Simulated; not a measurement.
**The (10-10) surface of hcp Sc in its 1x1 cell, outermost plane spacing 0.96 Å in the ideal cut**

Level of theory: PBE (plane waves to 420 eV, PAW).

Slab: 8 atoms, 9.6 Å thick at the start (thin: gaps and levels are the slab's own); k 11x7x1, smearing 0.1 eV, dipole-corrected; all atoms relaxed; symmetry of the start imposed; no spin, no spin-orbit, no U.

```yaml
surface energy (mean of both faces): 1.20 J/m²
surface_energy_before_relaxation: 1.24 J/m²
work_function_of_the_top_face: 3.47 eV
energy_released_by_relaxation: 0.091 eV
cost: very roughly 2.7 core-minutes
```
